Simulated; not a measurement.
```yaml
crystal:
  lattice:
    - [3.23837, 0.00004, -0.02006]
    - [3.23852, 4.82735, 0.01236]
    - [-2.88468, -1.80287, 30.93363]
  atoms:
    - { symbol: Sn, position: [0.84367, 0.08869, 0.13560] }
    - { symbol: Sn, position: [0.79175, 0.56385, 0.05568] }
    - { symbol: O, position: [0.12587, 0.27816, 0.10584] }
    - { symbol: O, position: [0.09588, 0.78719, 0.08458] }
    - { symbol: Sn, position: [0.94228, 0.13885, 0.29158] }
    - { symbol: Sn, position: [0.89357, 0.61321, 0.21359] }
    - { symbol: O, position: [0.57090, 0.40758, 0.18389] }
    - { symbol: O, position: [0.56109, 0.89953, 0.16525] }
    - { symbol: O, position: [0.22882, 0.32389, 0.26176] }
    - { symbol: O, position: [0.21802, 0.81754, 0.24376] }
    - { symbol: Sn, position: [0.03692, 0.19516, 0.44924] }
    - { symbol: Sn, position: [0.99057, 0.66514, 0.36956] }
    - { symbol: O, position: [0.67002, 0.45758, 0.34005] }
    - { symbol: O, position: [0.65524, 0.95480, 0.32191] }
    - { symbol: O, position: [0.31880, 0.38488, 0.41935] }
    - { symbol: O, position: [0.31678, 0.86835, 0.40044] }
    - { symbol: Mg, position: [0.49152, 0.40753, 0.61734] }
    - { symbol: Mg, position: [0.45978, 0.86813, 0.54402] }
    - { symbol: F, position: [0.08072, 0.71947, 0.51495] }
    - { symbol: F, position: [0.20451, 0.22256, 0.64653] }
    - { symbol: F, position: [0.77836, 0.59410, 0.58955] }
    - { symbol: F, position: [0.75188, 0.10379, 0.57154] }
    - { symbol: Mg, position: [0.58414, 0.45472, 0.76337] }
    - { symbol: Mg, position: [0.53894, 0.93013, 0.69037] }
    - { symbol: F, position: [0.21355, 0.72820, 0.66188] }
    - { symbol: F, position: [0.29391, 0.27332, 0.79295] }
    - { symbol: F, position: [0.87416, 0.63722, 0.73468] }
    - { symbol: F, position: [0.86576, 0.13154, 0.71986] }
    - { symbol: Mg, position: [0.69334, 0.48485, 0.91015] }
    - { symbol: Mg, position: [0.63099, 0.97740, 0.83630] }
    - { symbol: F, position: [0.30508, 0.77599, 0.80764] }
    - { symbol: F, position: [0.32187, 0.38600, 0.94138] }
    - { symbol: F, position: [0.94657, 0.70602, 0.88236] }
    - { symbol: F, position: [0.95651, 0.18008, 0.86568] }
```

The first 16 atoms are the substrate (SnO2-rut), the rest the film (MgF2-rut).

Level of theory: PBE (plane waves to 420 eV, PAW). Spin–orbit coupling is left out. Its k-point mesh 9×5×1, Fermi–Dirac width 0.05 eV.

Question: Describe the stack and the contacts across its interfaces. Does it carry a magnetic moment?

Answer: A periodic stack without vacuum, rutile-type MgF2 (1 0 0) on rutile SnO2 (1 0 0) (film strained to the substrate, faces as cut): substrate slab Sn6O10, film Mg6F12, surface cells [[0, -1], [1, -1]] and [[0, -1], [1, -1]], film strained by +2.8 and +4.7 %, faces Sn/Sn and F/F as cut (like faces can put a slab off its formula).
The interface area is 15.6 Å² and the period is 30.93 Å. The gaps between the outermost planes at the two interfaces comes out as 2.03 and 3.53 Å and the Mg–Sn contacts across the interfaces within 1.22 times the sum of covalent radii comes out as 1, mean 3.40 Å. The spin-polarised check at this geometry is falls back to no moment.
